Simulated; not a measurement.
# MoSe2 (1×1) on BP-ML (1×1), started at antiparallel, no shift (MoSe2 trigonal-prismatic (1H); BP-ML is planar boron phosphide; facing Se atop B, held by symmetry; BP-ML a predicted or substrate-bound sheet, here free; layers strained to one cell)

Values marked by level come from PBE+D3(BJ) (plane waves to 420 eV, PAW); PBE+D3(BJ) with spin-orbit coupling (plane waves to 420 eV, PAW); HSE06 (plane waves to 420 eV, PAW). Geometries and values that name no level are of the first. Values not marked SOC have no spin–orbit coupling; the runs are not spin-polarised; PBE gaps are too small against experiment. Its k-point mesh 12×12×1, Fermi–Dirac width 0.01 eV. HSE06 ran on meshes of its own (9×9×1); its edges and gaps are taken over the mesh and over extra points off it, mostly where PBE has its edges. A dipole correction is on.

The gap between facing atomic planes comes out as 3.41 Å. The step of the vacuum level across the stack (top less bottom) is +0.06 eV and the in-plane strain of MoSe2 against the same sheet relaxed alone is -2.3 %. The interaction energy of the frozen layers is -24.0 meV/Å². The interaction energy without the D3 term at this geometry comes out as +4.7 meV/Å². The PBE gap over the mesh and listed points off it is 0.86 eV, direct. The valence and conduction edges under the vacuum level of the lower face is 5.13 and 4.27 eV, the HSE06 gap at the same geometry is 1.39 eV and the PBE+SOC gap at the same geometry comes out as 0.76 eV. The valence and conduction offsets, upper less lower, from the shift of the potential inside the sheets is +0.05 and +0.63 eV. The pair of offsets from the separate layers' vacuum levels is -0.06 and +0.51 eV.

```
CELL_PARAMETERS angstrom
      3.20577     0.00000     0.00000
     -1.60289     2.77628     0.00000
      0.00000     0.00000    24.69000
ATOMIC_POSITIONS crystal
  B  0.33333 0.66667 0.36227
  P  0.66667 0.33333 0.36203
  Se 0.33333 0.66667 0.50047
  Mo 0.66667 0.33333 0.56942
  Se 0.33333 0.66667 0.63837
```
